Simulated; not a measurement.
**ZnS, response to strain**

The parent structure is ZnS in the zinc blende structure (space group F-43m, No. 216; a = 5.297 Å). Axes: x, y, z lie along the cube axes.

Strains are applied to the cell and any free atomic positions relax.

Calculations: LDA/PAW, spin-orbit coupling left out.

| change | band gap | volume per atom | electron mass |
|---|---|---|---|
| base | 2.13 eV | 18.58 Å³ | 0.17 mₑ (at Γ) |
| uniaxial strain ε_zz = −2.50 % | 2.18 eV | 18.11 Å³ | 0.17 mₑ (at Γ) |
| uniaxial strain ε_zz = −2.00 % | 2.17 eV | 18.20 Å³ | 0.17 mₑ (at Γ) |
| uniaxial strain ε_zz = −1.00 % | 2.15 eV | 18.39 Å³ | 0.17 mₑ (at Γ) |
| uniaxial strain ε_zz = −0.50 % | 2.14 eV | 18.48 Å³ | 0.17 mₑ (at Γ) |
| uniaxial strain ε_zz = +0.50 % | 2.10 eV | 18.67 Å³ | 0.17 mₑ (at Γ) |
| uniaxial strain ε_zz = +1.00 % | 2.07 eV | 18.76 Å³ | 0.16 mₑ (at Γ) |
| uniaxial strain ε_zz = +1.50 % | 2.04 eV | 18.85 Å³ | 0.16 mₑ (at Γ) |
| uniaxial strain ε_zz = +2.00 % | (withheld) | 18.95 Å³ | 0.16 mₑ (at Γ) |
| uniaxial strain ε_zz = +2.50 % | 1.98 eV | 19.04 Å³ | 0.16 mₑ (at Γ) |

Problem. Some entries are withheld; estimate them.

Solution. 
- uniaxial strain ε_zz = +2.00 %, band gap: 2.01 eV

Effective masses come from finite differences of ±0.01 Å⁻¹. Stability against distortions was not tested.
